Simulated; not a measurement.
## Al₄C₃ (R-3m, No. 166)

The numbers are results of PBE-D4 (PAW), not measurements.

Run with plane-wave cutoff 500 eV, scalar-relativistic PAW data made under PBE.

Cell (relaxed at this level):

```yaml
crystal:
  lattice:
    - [1.66424, 0.96085, 8.30267]
    - [-1.66424, 0.96085, 8.30267]
    - [0.00000, -1.92170, 8.30267]
  atoms:
    - { symbol: Al, position: [0.87014, 0.87014, 0.87014] }
    - { symbol: Al, position: [0.12986, 0.12986, 0.12986] }
    - { symbol: Al, position: [0.70648, 0.70648, 0.70648] }
    - { symbol: Al, position: [0.29352, 0.29352, 0.29352] }
    - { symbol: C, position: [0.78327, 0.78327, 0.78327] }
    - { symbol: C, position: [0.21673, 0.21673, 0.21673] }
    - { symbol: C, position: [0.00000, 0.00000, 0.00000] }
```

| Item | Value |
|---|---|
| equilibrium volume per atom | 11.38 Å³/atom |
| lattice parameter a | 3.328 Å |
| lattice parameter c | 24.908 Å |

The result took about 90 core-seconds (a rough figure).

The program is a first-principles code.
